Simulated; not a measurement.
Consider GaCuSe$_{2}$ in the chalcopyrite structure (space group I-42d, No. 122; a = 5.608 Å, c = 11.098 Å). Axes: x, y, z lie along a, b, c of the conventional cell.

Calculations: r2SCAN (PAW, no SOC).

The change: a pure shear with ε_xy = ε_yx = 0.0189; the atoms relax in the strained cell.

Question: Predict the stress tensor and what it implies for the stiffness.

Answer: Stress of the strained cell less that of the base (GPa, compression positive):
```
   0.03   -1.68    0.00
  -1.68    0.03    0.00
   0.00    0.00    0.00
```

Then −Δσ/γ with γ = 2ε = 0.0378 gives secant stiffness values (nonlinear terms included at this strain): C66 ≈ 45 GPa.

As a check, the harmonic strain energy −½ V₀ Δσ:ε is 4.3 meV/atom; the computed energy rise is 4.3 meV/atom.

Stability against distortions was not tested. All final runs are without spin polarisation.
